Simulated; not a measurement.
Functionals compared on the (110) surface of zinc-blende AlAs in its 1x1 cell (cut with top plane Al + As, bottom plane Al + As), outermost plane spacing 2.03 Å in the ideal cut, in the program (plane waves, PAW). The structure was relaxed with PBE; the other rows are single points on it, each with its references at the same level. Cutoff 420 eV (500 eV for r2SCAN). Ionisation potential less electron affinity is the bulk band gap; PBE's edges come from a band calculation, the others move with the bulk's levels on the slab's mesh. HSE06 used the coarser mesh 4x3x1.

Model: 14-atom slab, Al7As7, 12.2 Å thick at the start, 6x5x1 mesh, Fermi-Dirac 0.025 eV, dipole correction, all atoms relaxed; held to the start's symmetry, so lower structures may exist; no spin, no spin-orbit, no U. These notes are the PBE run's.

```
functional  surface energy (J/m²)  ionisation potential (eV)  electron affinity (eV)  rough cost of the single point
----------  ---------------------  -------------------------  ----------------------  ------------------------------
PBE                          0.71                       5.32                    3.81                               –
LDA                          0.89                       5.51                    4.10         roughly 70 core-seconds
PBEsol                       0.81                       5.35                    3.96  around 90 core-seconds (rough)
RPBE                         0.61                       5.26                    3.68    very roughly 90 core-seconds
r2SCAN                       0.86                       5.62                    3.77   around 3 core-minutes (rough)
HSE06                        0.81                       5.81                    3.67    very roughly 22 core-minutes
```

The program is a code for electronic structure.
